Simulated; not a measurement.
Here is the system:

```
AlN
1.0
    3.20366     0.00000     0.00000
    1.60183     2.77445     0.00000
    0.00000     0.00000     4.94781
Al N
2 2
Direct
  0.66667   0.66667   0.00661
  0.33333   0.33333   0.50661
  0.66667   0.66667   0.61859
  0.33333   0.33333   0.11859
```

No spin polarisation.

Calculations: PBE, no spin-orbit coupling, earlier PAW set. k-mesh 12×12×7 (Γ-centred); smearing 0.05 eV (Fermi–Dirac).

Problem. Predict the gap character, electron mass, in-plane stress and valence-band top at Γ.

Solution. 
- Gap character = direct at Γ
- Electron mass (principal values) = 0.28 mₑ (at Γ)
- Mean in-plane stress (compression positive) = -9.5 GPa
- Valence-band top at Γ (three highest levels, from the VBM) = 0.00, -0.46, -0.46 eV

The cells carry an imposed strain or load. Effective masses come from finite differences of ±0.01 Å⁻¹. One number stands for values within 4 % of each other. Stability against distortions was not tested. The cell was made from AlN in the wurtzite structure (space group P6_3mc, No. 186) by this change: biaxial strain +2.36 %, plane normal [001], relaxed out of plane.
